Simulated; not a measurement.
```xyz
16
Lattice="0.0062 5.7774 5.7774 5.7774 0.0062 5.7774 5.7774 5.7774 0.0062" Properties=species:S:1:pos:R:3 pbc="T T T"
Al    -0.0452    -0.0452     0.0068
Ge     2.9635     2.9635     0.0779
Ge     2.8218     0.0459     2.9315
Al     5.7322     2.8986     2.8466
Ge     0.0459     2.8218     2.9315
Al     2.8986     5.7322     2.8466
Al     2.8697     2.8697     5.7553
Ge     5.8233     5.8233     5.7137
Ge     1.4582     1.4582     1.3499
Ge     4.3627     4.3627     1.4771
As     4.3575     1.4485     4.3341
Ge     7.2356     4.2417     4.3500
As     1.4485     4.3575     4.3341
Ge     4.2417     7.2356     4.3500
As     4.3651     4.3651     7.2507
As     7.2259     7.2259     7.2493
```

The mixing enthalpy is taken against the end members in the zinc blende type, relaxed in the same cell and mesh.

These are PBE (plane waves to 420 eV, PAW) values and carry that method's errors. Scalar-relativistic, without spin–orbit coupling; PBE gaps are too small against experiment. Its k-point mesh 4×4×4, Fermi–Dirac width 0.01 eV.

Q: Give the composition and order of this alloy cell, and its volume, bond lengths, mixing enthalpy and gap.

A: A 16-atom cell of (Al,Ge)(As,Ge) started in the zinc blende structure, site fractions Al 0.500, Ge 0.500, As 0.500, Ge 0.500, short-range order 0.00 among the nearest mixed sites (0 is random, a negative value favours unlike neighbours), space group R3m at the end, an ordered arrangement that its symmetry holds.
```
Item                                                                                               Value
----------------------------------------------------------  --------------------------------------------
volume per atom                                                                                 24.07 Å³
Al–As bonds (within 1.22 times the sum of covalent radii)   2.504 Å on average, from 2.491 to 2.590 (10)
Ge–Ge bonds (within 1.22 times the sum of covalent radii)   2.499 Å on average, from 2.424 to 2.521 (10)
Al–Ge bonds (within 1.22 times the sum of covalent radii)    2.471 Å on average, from 2.428 to 2.515 (6)
As–Ge bonds (within 1.22 times the sum of covalent radii)    2.540 Å on average, from 2.509 to 2.572 (6)
mixing enthalpy per site of the first mixed sublattice                                           233 meV
departure of the mean lattice parameter from Vegard's line                                        +0.5 %
PBE gap over the mesh and listed points off it                                       closed or nearly so
```
